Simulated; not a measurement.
A 65-atom cell of Zn interstitial in zinc-blende GaSb, charge 0, off equilibrium (a step of a relaxation). Method: PBE, PAW (plane waves to 420 eV). 2×2×2 shifted k-points, no spin polarisation. The relaxation began from host sites, with small random moves. Other starts of this defect can end lower.

```
65
Lattice="12.425 0.000 0.000 0.000 0.000 -12.425 0.000 12.425 0.000" Properties=species:S:1:pos:R:3 pbc="T T T"
Ga    -0.017    -0.009     0.018
Ga    -0.102     3.097    -3.098
Ga     3.085     3.090     0.093
Ga     3.098    -0.098    -3.083
Sb     1.489     4.758    -1.498
Sb     1.499     1.478    -4.732
Sb     4.720     1.491    -1.500
Sb     4.743     4.732    -4.761
Ga    -0.105     6.306     0.102
Ga    -0.023     9.330    -3.094
Ga     3.108     9.334     0.015
Ga     3.107     6.310    -3.091
Sb     1.524    10.877    -1.517
Sb     1.500     7.800    -4.698
Sb     4.682     7.790    -1.519
Sb     4.678    10.854    -4.691
Ga    -0.104    -0.108    -6.323
Ga    -0.001     3.107    -9.320
Ga     3.097     3.112    -6.344
Ga     3.093    -0.015    -9.315
Sb     1.556     4.684    -7.777
Sb     1.541     1.528   -10.851
Sb     4.701     1.510    -7.787
Sb     4.686     4.688   -10.854
Ga    -0.025     6.220    -6.241
Ga    -0.029     9.316    -9.314
Ga     3.108     9.320    -6.234
Ga     3.093     6.226    -9.322
Sb     1.555    10.828    -7.809
Sb     1.559     7.799   -10.857
Sb     4.649     7.781    -7.798
Sb     4.641    10.850   -10.831
Ga     6.307    -0.100     0.095
Ga     6.328     3.087    -3.118
Ga     9.337     3.100     0.022
Ga     9.308    -0.004    -3.111
Sb     7.811     4.690    -1.499
Sb     7.770     1.557    -4.681
Sb    10.844     1.502    -1.538
Sb    10.869     4.686    -4.674
Ga     6.228     6.228     0.021
Ga     6.219     9.321    -3.098
Ga     9.317     9.319     0.026
Ga     9.326     6.233    -3.114
Sb     7.795    10.836    -1.555
Sb     7.792     7.810    -4.636
Sb    10.839     7.798    -1.562
Sb    10.846    10.839    -4.648
Ga     6.235    -0.009    -6.231
Ga     6.228     3.110    -9.317
Ga     9.327     3.102    -6.215
Ga     9.319    -0.026    -9.319
Sb     7.809     4.655    -7.789
Sb     7.808     1.556   -10.839
Sb    10.846     1.553    -7.794
Sb    10.825     4.647   -10.820
Ga     6.318     6.315    -6.310
Ga     6.235     9.325    -9.322
Ga     9.323     9.323    -6.233
Ga     9.320     6.235    -9.311
Sb     7.781    10.867    -7.771
Sb     7.779     7.774   -10.863
Sb    10.856     7.770    -7.758
Sb    10.864    10.870   -10.856
Zn     3.128     3.165    -3.127
```

### Question
Which atoms (counted from 1) feel the largest forces, and how much energy is released by the end of this relaxation?

### Answer

```tsv
atom	Fx	Fy	Fz	size (eV/Å)
Ga34	-0.49	0.36	0.24	0.65
Ga19	0.22	-0.21	0.57	0.65
Ga3	0.17	0.22	-0.43	0.51
Ga2	0.48	-0.01	-0.02	0.48
Ga4	0.11	0.42	-0.18	0.47
```
Relaxation lowers the energy by 0.25 eV.
